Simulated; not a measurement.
Worked example: self-consistent single point of a (001) slab of Mg7Mo (cut from a parent of space group no. 187; 16 atoms in the cell).

Method: PBE, PAW files (plane waves).

```
CELL_PARAMETERS angstrom
      6.21773     0.00000     0.00000
     -3.10887     5.38471     0.00000
      0.00000     0.00000    23.40120
ATOMIC_POSITIONS crystal
  Mg 0.50117 0.00234 0.44729
  Mg 0.50117 0.49883 0.44729
  Mg 0.99766 0.49883 0.44729
  Mg 0.31522 0.15761 0.34186
  Mg 0.84239 0.68478 0.34186
  Mg 0.84239 0.15761 0.34186
  Mg 0.33333 0.66667 0.34186
  Mg 0.50117 0.00234 0.65814
  Mg 0.50117 0.49883 0.65814
  Mg 0.99766 0.49883 0.65814
  Mg 0.31522 0.15761 0.55271
  Mg 0.84239 0.68478 0.55271
  Mg 0.84239 0.15761 0.55271
  Mg 0.33333 0.66667 0.55271
  Mo 0.00000 0.00000 0.44729
  Mo 0.00000 0.00000 0.65814
```
Moments meant for the start (each program seeds them in its own way; μB, in the order of the atoms Mg Mg Mg Mg Mg Mg Mg Mg Mg Mg Mg Mg Mg Mg Mo Mo): 0.0 0.0 0.0 0.0 0.0 0.0 0.0 0.0 0.0 0.0 0.0 0.0 0.0 0.0 2.0 2.0.

Reference input (self-consistent single point, DFT, PBE, plane waves, PAW files): kpoints.mp_grid.grid = 4 4 1; hamiltonian.xc = pbe; hamiltonian.pseudopotentials = {kind: paw} (the program's default PAW files); magnetization.spin_polarized = true; scf.occupations.method = gaussian; scf.occupations.width = 0.05 eV; efield.axis = 3; efield.dipole_correction = true. This run's input differs from it in these lines:

```diff
@@ -38,3 +38,3 @@
   occupations:
-    method: gaussian
+    method: fermi_dirac
     width: 0.05
```

Log, with long lists cut:

```
SCF iter   1: F=—  HF=-36841.087896 eV  |F-HF|=—  |Δ(HF+E_count)|=         —  Δρ=1.31e-2 (↑1.31e-2 ↓1.12e-2)  dr2=1.73e1  dr2_m=4.45e-1  M=2.026 μB ∫|m|=3.066 μB  β_m=0.61  ethr=3.10e-3  p=0.000 e·Å  D=1.23e-7 V/Å  ΔV_dip=-0.00 eV  [...]
Mixer restart at iter 1: flushing history
all-band conjugate gradients solve this SCF's bands
efield: sawtooth ramp at fractional position 0.9500 (placed from the atoms, in the widest stretch of the axis that holds none …
   [... lines left out ...]
SCF iter  24: F=—  HF=-36838.441495 eV  |F-HF|=—  |Δ(HF+E_count)|=   1.94e-7  Δρ=3.07e-6 (↑3.07e-6 ↓2.32e-6)  dr2=8.76e-8  dr2_m=3.82e-8  M=2.472 μB ∫|m|=3.659 μB  β_m=0.91  ethr=7.42e-11  p=-0.035 e·Å  D=-8.11e-3 V/Å  ΔV_dip=0.19 eV  [...]
SCF iter  25: F=-36838.441495 eV  HF=-36838.441495 eV  |F-HF|=2.77e-9  |Δ(HF+E_count)|=   3.18e-8  Δρ=8.46e-7 (↑8.46e-7 ↓7.06e-7)  dr2=2.63e-9  dr2_m=3.97e-9  M=2.471 μB ∫|m|=3.659 μB  ethr=5.21e-11  p=-0.035 e·Å  D=-8.10e-3 V/Å  ΔV_dip=0.19 eV  [...]
SCF 1 converged in 25 iterations: F = -36838.441495 eV  dr2 = 2.63e-9
this state was not tested for a lower state beside it, because too few of the mixer's solves of this state at the end of the SCF gave a reading for the test …
Magnetization: 2.4710 μB (85.2355 up, 82.7645 down)
Absolute magnetization: 3.6673 μB (∫|ρ↑−ρ↓|, with the PAW one-centre terms)
Spin contamination: 0.5699 ħ² per cell (⟨S²⟩ above its minimum at these occupations)
Per-site moments (μB) at R_I (Å): [(-0.01238228238396936, 1.2615466030168718), (-0.012382282383969559, 1.2615466030168716), (-0.0123822823839696, 1.261546603016872), (-0.0038986862944623804, 1.2127208112336536), (-0.0038986862944625335, [...]
Free energy (F): -36838.441495 eV
   [... lines left out ...]
Fermi energy:    0.909165 eV
Levels:          The Fermi level and band energies are counted from a zero that moves with the ramp; work functions are not
   [... lines left out ...]
  atom  10  Mg    -0.01434965    -0.00828477     0.32278601
  atom  11  Mg    -0.01129178    -0.00651931    -0.07657221
  atom  12  Mg    -0.00000000     0.01303862    -0.07657221
  atom  13  Mg     0.01129178    -0.00651931    -0.07657221
  atom  14  Mg    -0.00000000    -0.00000000    -0.01294877
  atom  15  Mo    -0.00000000    -0.00000000    -0.34657516
  atom  16  Mo    -0.00000000    -0.00000000    -0.59468901
```

The run converged in 25 iterations. 

The starting cell comes from a database of computed structures (which also holds hypothetical and non-ambient phases and stackings), without a prior relaxation at this level. The slab is cut from that crystal, and its faces are unrelaxed. The moments of the two Mo atoms were started parallel; an antiparallel order was not tried.

These are the values that this program gave, and no reference: magnetic slabs can end in a higher state.

Cost on one core of a shared machine: roughly 60 s.

Keys are those of the program.
